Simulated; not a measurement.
Starting structure for CH4 on the 1x1 (111) surface of fcc Pt, one in a 2x2 cell, started at the site 'hollow Pt-Pt-Pt over Pt at depth 2.3 Å'.

```
CELL_PARAMETERS angstrom
      5.61443     0.00000     0.00000
     -2.80721     4.86224     0.00000
      0.00000     0.00000    26.00000
ATOMIC_POSITIONS crystal
  Pt 0.16667 0.33333 0.36788
  Pt 0.16667 0.83333 0.36788
  Pt 0.66667 0.33333 0.36788
  Pt 0.66667 0.83333 0.36788
  Pt 0.33333 0.16667 0.45641
  Pt 0.33333 0.66667 0.45641
  Pt 0.83333 0.16667 0.45641
  Pt 0.83333 0.66667 0.45641
  Pt 0.00000 0.00000 0.54359
  Pt 0.00000 0.50000 0.54359
  Pt 0.50000 0.00000 0.54359
  Pt 0.50000 0.50000 0.54359
  Pt 0.16667 0.33333 0.63212
  Pt 0.16667 0.83333 0.63212
  Pt 0.66667 0.33333 0.63212
  Pt 0.66667 0.83333 0.63212
  C  0.50000 0.50000 0.74135
  H  0.68346 0.50000 0.72750
  H  0.50000 0.68346 0.72750
  H  0.31654 0.31654 0.72750
  H  0.50000 0.50000 0.78327
```

All values below come from PBE with D3(BJ) dispersion (plane waves to 420 eV, PAW).

Model: 21-atom slab, 6.9 Å thick at the start under the adsorbate (thin: gaps and levels are the slab's own), 6x6x1 mesh, Fermi-Dirac 0.1 eV, dipole correction, 8 atoms held, the rest relaxed; held to the start's symmetry, so lower structures may exist; no spin, no spin-orbit, no U. Held atoms (counted from 1): 1, 2, 3, 4, 5, 6, 7, 8.

Problem. Which atoms move most when this structure relaxes, how far, and what energy is gained?

Solution. the energy falls by 0.13 eV. At the end no host atom lies within bonding distance. In D3-corrected PBE it is, or lies within 0.03 eV of, the lowest of the starts that converged. Moves over a fifth of the largest (Å, atoms counted from 1):

```csv
atom,Δx,Δy,Δz
C17,0.00,0.00,0.40
H18,0.00,-0.08,0.39
H19,0.07,0.04,0.39
H20,-0.07,0.04,0.39
H21,0.00,0.00,0.40
```

Path of the relaxation:

```
step  E − E_final (eV)  largest force component (eV/Å)
----  ----------------  ------------------------------
1                0.133                           0.405
2                0.084                           0.425
3                0.001                           0.077
4                0.000                           0.023
```
